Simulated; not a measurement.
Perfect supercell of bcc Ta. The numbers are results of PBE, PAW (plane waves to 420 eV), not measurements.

Input file:

Input:
```yaml
crystal:
  lattice:
    - [3.31903028, 0.0, 0.0]
    - [0.0, 3.31903028, 0.0]
    - [0.0, 0.0, 3.31903028]
  atoms:
    - { symbol: Ta, position: [0.0, 0.0, 0.0] }
    - { symbol: Ta, position: [0.5, 0.5, 0.5] }
  supercell: [3, 3, 3]
basis:
  ecutwfc: 420
  ecutrho_ratio: 4
  xc_grid: 2
kpoints:
  mp_grid: { grid: [4, 4, 4], shift: [0.5, 0.5, 0.5] }
hamiltonian:
  xc: pbe
  dispersion: none
  pseudopotentials: { kind: paw }
scf:
  n_extra_bands: 80
  occupations: { method: fermi_dirac, width: 0.05 }
checkpoint:
  read: host.run
  write: host.mesh.run
  write_every: 1000
  write_wavefunctions: false
output:
  forces: true
  eigenvalues: true
  eigenstates:
    kpoints:
      - [0.0, 0.0, 0.0]
    e_range: [-1.0, 1.0]
    localisation: true
```

Program output, shortened and rounded:

```
WARN dft: RAYON_NUM_THREADS=8 ignored (pool sized by the plan → 8); use --threads N
Pseudopotentials: kind: paw
Pseudopotential: Ta, paw, valence charge 13
Functional definition: PBE
Crystal: 54 atoms, lattice volume = 987.182 Å³
Basis set: ecut = 420 eV, 19309 PW (Γ), exchange–correlation on 144×144×144 points (8 copies of the dense FFT grid, shifted against one another)
Bands: 431, of which v1, the nominal top of the filled ones, is band 351 counted from 1 (350 counted from 0)
Symmetry: 2592 space group operations
Space group: Im-3m (ITA 229), of the structure as read, at distance tolerance 1.0e-4 Å
k-points: 4 of 64
Initial density: read from a saved state, or passed on in memory by an earlier SCF of this step, an earlier step, the calling program or the single point that …
Stability of the state it starts from, as read at its close in the unpolarized treatment …
Initial wavefunctions: pseudopotential atomic-orbital guess
Eigensolver: davidson
Functional: x = pbe(κ = 0.804, μ = 0.219515), c = pbe(β = 0.066725)
iter 1 solved again at ethr=5.92e-9 eV; its pass at ethr=3.10e-3 eV (dr2=4.15e-5 eV) is discarded
SCF iter   1: F=—  HF=-536341.818249 eV  |F-HF|=—  |Δ(HF+E_count)|=         —  Δρ=4.19e-7  dr2=6.74e-10  ethr=5.92e-9  ⟨swp⟩=4.2  Hψ=12586  notcnv=0
all-band conjugate gradients solve this SCF's bands
preconditioner: auto → Kerker (q_TF=auto, 2.578 Å⁻¹)
SCF iter   2: F=-536341.818151 eV  HF=-536341.818151 eV  |F-HF|=1.16e-10  |Δ(HF+E_count)|=   9.80e-5  Δρ=2.62e-7  dr2=3.00e-10  ethr=1.00e-12  ⟨swp⟩=16.2  Hψ=6509  notcnv=0
SCF 1 converged in 2 iterations: F = -536341.818151 eV  dr2 = 3.00e-10
NSCF: frozen V_eff on 1 k-points
SCF converged after 2 iterations
Free energy (F): -536341.818151 eV
Harris-Foulkes:  -536341.818151 eV  (|F-HF|=1.16e-10)
Internal energy: -536341.181658 eV  (E = F + TS)
E sigma→0 (E₀):  -536341.499904 eV
Entropy (-TS):   -0.636493 eV (-11.787 meV/atom)
Fermi energy:    18.305165 eV
--- Per-component energies (eV) ---
  E_band       = -5810.300617
  E_kinetic    = 19742.652380
  E_local      = -30014.670018  (includes V_loc(G=0)·N_el)
  E_nonlocal   = 793.723811
  E_hartree    = 10388.246264
  E_xc         = -11790.868282
  E_vxc        = -11010.614393  (∫ρ·V_xc dr)
  E_paw        = -453415.750096  (= ΣΔE_a)
  E_vpaw       = -6097.893816  (= ΣTr[D̂ρ^β])
  E_aug_tail   = 0.007177  (compensation charges beyond the density's cutoff)
  E_ewald      = -72044.522894
  E_smearing   = -0.636493  (= −TS)
  E_closure    = -0.000000  (closes the sum)
  Σ components = -536341.818151   (vs F -536341.818151, Δ=0.00e0)
  [band-id]    e_kinetic+e_local+e_nonlocal+2·e_hartree+e_vxc+e_vpaw+e_augmentation_tail = -5810.302330   (vs E_band -5810.300617, Δ=-1.71e-3)
--- Forces (eV/Å), atoms counted from 1 ---
  atom   1  Ta    -0.00000000     0.00000000     0.00000000
  atom   2  Ta    -0.00000000    -0.00000000     0.00000000
  atom   3  Ta    -0.00000000     0.00000000    -0.00000000
  atom   4  Ta    -0.00000000    -0.00000000    -0.00000000
  atom   5  Ta    -0.00000000     0.00000000    -0.00000000
  atom   6  Ta    -0.00000000    -0.00000000     0.00000000
  atom   7  Ta    -0.00000000    -0.00000000     0.00000000
  atom   8  Ta    -0.00000000    -0.00000000    -0.00000000
  atom   9  Ta     0.00000000    -0.00000000    -0.00000000
  atom  10  Ta    -0.00000000    -0.00000000    -0.00000000
  atom  11  Ta    -0.00000000    -0.00000000     0.00000000
  atom  12  Ta     0.00000000     0.00000000     0.00000000
  atom  13  Ta    -0.00000000     0.00000000     0.00000000
  atom  14  Ta    -0.00000000    -0.00000000    -0.00000000
  atom  15  Ta     0.00000000    -0.00000000    -0.00000000
  atom  16  Ta     0.00000000    -0.00000000    -0.00000000
  atom  17  Ta    -0.00000000     0.00000000    -0.00000000
  atom  18  Ta    -0.00000000     0.00000000     0.00000000
  atom  19  Ta    -0.00000000     0.00000000    -0.00000000
  atom  20  Ta    -0.00000000     0.00000000    -0.00000000
  atom  21  Ta     0.00000000    -0.00000000    -0.00000000
  atom  22  Ta     0.00000000     0.00000000     0.00000000
  atom  23  Ta    -0.00000000     0.00000000     0.00000000
  atom  24  Ta    -0.00000000    -0.00000000    -0.00000000
  atom  25  Ta    -0.00000000     0.00000000    -0.00000000
  atom  26  Ta    -0.00000000    -0.00000000    -0.00000000
  atom  27  Ta    -0.00000000     0.00000000    -0.00000000
  atom  28  Ta    -0.00000000     0.00000000     0.00000000
  atom  29  Ta    -0.00000000     0.00000000     0.00000000
  atom  30  Ta    -0.00000000     0.00000000    -0.00000000
  atom  31  Ta    -0.00000000     0.00000000     0.00000000
  atom  32  Ta     0.00000000     0.00000000     0.00000000
  atom  33  Ta    -0.00000000     0.00000000    -0.00000000
  atom  34  Ta    -0.00000000    -0.00000000     0.00000000
  atom  35  Ta    -0.00000000     0.00000000    -0.00000000
  atom  36  Ta    -0.00000000     0.00000000    -0.00000000
  atom  37  Ta    -0.00000000     0.00000000     0.00000000
  atom  38  Ta    -0.00000000     0.00000000    -0.00000000
  atom  39  Ta    -0.00000000    -0.00000000    -0.00000000
  atom  40  Ta    -0.00000000     0.00000000    -0.00000000
  atom  41  Ta    -0.00000000    -0.00000000     0.00000000
  atom  42  Ta    -0.00000000     0.00000000     0.00000000
  atom  43  Ta    -0.00000000     0.00000000     0.00000000
  atom  44  Ta    -0.00000000    -0.00000000    -0.00000000
  atom  45  Ta    -0.00000000     0.00000000    -0.00000000
  atom  46  Ta     0.00000000     0.00000000    -0.00000000
  atom  47  Ta    -0.00000000    -0.00000000     0.00000000
  atom  48  Ta    -0.00000000    -0.00000000    -0.00000000
  atom  49  Ta    -0.00000000     0.00000000     0.00000000
  atom  50  Ta     0.00000000     0.00000000     0.00000000
  atom  51  Ta     0.00000000    -0.00000000    -0.00000000
  atom  52  Ta     0.00000000    -0.00000000     0.00000000
  atom  53  Ta    -0.00000000    -0.00000000    -0.00000000
  atom  54  Ta    -0.00000000    -0.00000000     0.00000000
  max |Σ_I F_I| component: 1.45e-24 eV/Å
--- Band table (eV) ---
  k-point 0: bands = [bands 340 to 361 of 431] ["18.1246", "18.1246", "18.1246", "18.2022", "18.2022", "18.2022", "18.2022", "18.2022", "18.2022", "18.4102", "18.4102", "18.4102", "18.4995", "18.4995", "18.4995", "18.5160", "18.5160", "18.5160", "18.6338", "18.6338", "18.6338", "18.7856"]
  k-point 1: bands = [bands 340 to 361 of 431] ["18.0310", "18.0310", "18.0498", "18.0939", "18.0939", "18.1070", "18.1070", "18.1942", "18.1942", "18.2470", "18.2470", "18.2861", "18.2897", "18.3122", "18.3122", "18.3974", "18.3974", "18.4539", "18.4539", "18.6552", "18.6552", "18.7970"]
  k-point 2: bands = [bands 340 to 361 of 431] ["18.0993", "18.1024", "18.1024", "18.1306", "18.1880", "18.1935", "18.1935", "18.2002", "18.2002", "18.2107", "18.2238", "18.2238", "18.2498", "18.2498", "18.3516", "18.3516", "18.3993", "18.4210", "18.4210", "18.5988", "18.5988", "18.6315"]
  k-point 3: bands = [bands 340 to 361 of 431] ["18.1964", "18.1964", "18.1964", "18.1964", "18.1964", "18.1964", "18.2517", "18.2517", "18.2517", "18.3210", "18.3210", "18.3210", "18.3982", "18.3982", "18.3982", "18.5167", "18.5167", "18.6338", "18.6338", "18.6338", "18.6967", "18.6967"]
```
